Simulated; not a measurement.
BeSe: energy against strain

BeSe (zinc blende, F-43m, 17.349 Å³/atom at rest) under an equal strain ε in the (111) plane with the normal axis free, as in a coherent film. PBE in a plane-wave DFT program (PAW, default set), 420 eV, 11×11×11 Γ-centred mesh, Fermi-Dirac smearing 0.05 eV; ions are relaxed within the symmetry of each cell.

Here s stands for strain and y for E less E0.

```csv
strain (%),E less E0 (meV/atom)
-2.50,?
-1.25,3.19
-0.83,1.40
-0.42,0.36
0.00,0.00
0.42,0.34
0.83,1.32
1.25,2.98
```

Fit y of the 7 rows that show it with a parabola. Least squares gives y = 0.001 - 0.0695·s + 1.9737·s². Residuals (row less fit): 0.018, -0.018, -0.018, -0.001, 0.020, 0.017, -0.018; standard error 0.022 (degrees of freedom: 4). Twice the quadratic coefficient over the volume, 2 × 1.9737 meV × 10⁴ × 0.1602 / 17.349 Å³, is twice the biaxial elastic modulus of this plane = 365 ± 3 GPa.

Problem. Estimate the missing y (s = -2.50); what did the run itself give?

Solution. y = 0.001 - 0.0695 × (-2.50) + 1.9737 × (-2.50)² = 12.510 meV/atom. The calculation gives 13.12 meV/atom, 0.610 meV/atom above the prediction (4.6 % of the range of y in the table). The row lies outside the fitted rows, so this is an extrapolation. From the scatter of the fitted rows alone, a prediction at this place has a standard error of 0.086 meV/atom, so the miss is 7.1 times that.

One order more, fitted to all 13 runs of the series, follows each within 0.01, so the miss is the next term of a smooth law. Rows are the converged runs of the series near zero and its far end; series whose fitted rows scatter by over a few per cent of the range, as at a crossing or softening among them, aren't shown in this form. Most that stay on the fit to the last digits aren't either.
